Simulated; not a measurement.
Starting structure for the (31-40) surface of hcp Cd in its 1x1 cell, outermost plane spacing 0.24 Å in the ideal cut.

```
CELL_PARAMETERS angstrom
      5.71260     0.00000     0.00000
      0.00000    10.94295     0.00000
      0.00000     0.00000    26.50000
ATOMIC_POSITIONS crystal
  Cd 0.75000 0.30769 0.30285
  Cd 0.25000 0.88462 0.31202
  Cd 0.75000 0.03846 0.33036
  Cd 0.25000 0.61538 0.33953
  Cd 0.75000 0.76923 0.35787
  Cd 0.25000 0.34615 0.36704
  Cd 0.75000 0.50000 0.38538
  Cd 0.25000 0.07692 0.39455
  Cd 0.75000 0.23077 0.41289
  Cd 0.25000 0.80769 0.42206
  Cd 0.75000 0.96154 0.44040
  Cd 0.25000 0.53846 0.44957
  Cd 0.75000 0.69231 0.46791
  Cd 0.25000 0.26923 0.47708
  Cd 0.75000 0.42308 0.49542
  Cd 0.25000 0.00000 0.50458
  Cd 0.75000 0.15385 0.52292
  Cd 0.25000 0.73077 0.53209
  Cd 0.75000 0.88462 0.55043
  Cd 0.25000 0.46154 0.55960
  Cd 0.75000 0.61538 0.57794
  Cd 0.25000 0.19231 0.58711
  Cd 0.75000 0.34615 0.60545
  Cd 0.25000 0.92308 0.61462
  Cd 0.75000 0.07692 0.63296
  Cd 0.25000 0.65385 0.64213
  Cd 0.75000 0.80769 0.66047
  Cd 0.25000 0.38462 0.66964
  Cd 0.75000 0.53846 0.68798
  Cd 0.25000 0.11538 0.69715
```

All values below come from PBE (plane waves to 420 eV, PAW).

Model: 30-atom slab, 10.4 Å thick at the start (thin: gaps and levels are the slab's own), 7x4x1 mesh, Fermi-Dirac 0.1 eV, dipole correction, all atoms relaxed; start symmetry kept, larger cells not searched; no spin, no spin-orbit, no U.

Which atoms move most when this structure relaxes, how far, and what energy is gained?

the energy falls by 0.93 eV. Moves over a fifth of the largest (Å, atoms counted from 1):

| atom | Δx | Δy | Δz |
|---|---|---|---|
| Cd3 | 0.00 | -0.62 | -0.68 |
| Cd28 | 0.00 | 0.62 | 0.68 |
| Cd5 | 0.00 | -0.46 | -0.66 |
| Cd26 | 0.00 | 0.46 | 0.66 |
| Cd1 | 0.00 | -0.75 | 0.01 |
| Cd30 | 0.00 | 0.75 | -0.01 |
| Cd7 | 0.00 | -0.33 | -0.52 |
| Cd24 | 0.00 | 0.33 | 0.52 |
| Cd13 | 0.00 | -0.15 | -0.45 |
| Cd18 | 0.00 | 0.15 | 0.45 |
| Cd11 | 0.00 | -0.22 | -0.42 |
| Cd20 | 0.00 | 0.22 | 0.42 |
| Cd10 | 0.00 | 0.02 | 0.34 |
| Cd21 | 0.00 | -0.02 | -0.34 |
| Cd12 | 0.00 | 0.06 | 0.31 |
| Cd19 | 0.00 | -0.06 | -0.31 |
| Cd9 | 0.00 | -0.26 | 0.08 |
| Cd22 | 0.00 | 0.26 | -0.08 |
| Cd2 | 0.00 | -0.18 | 0.17 |
| Cd6 | 0.00 | -0.10 | -0.23 |
| Cd15 | 0.00 | -0.08 | -0.24 |
| Cd16 | 0.00 | 0.08 | 0.24 |
| Cd25 | 0.00 | 0.10 | 0.23 |
| Cd29 | 0.00 | 0.18 | -0.17 |
| Cd4 | 0.00 | -0.11 | 0.18 |
| Cd27 | 0.00 | 0.11 | -0.18 |

Path of the relaxation:

```
step  E − E_final (eV)  largest force component (eV/Å)
----  ----------------  ------------------------------
1                0.931                           0.350
2                0.482                           0.184
3                0.220                           0.124
4                0.088                           0.130
5                0.029                           0.058
6                0.003                           0.029
8                0.001                           0.009
9                0.000                           0.018
```
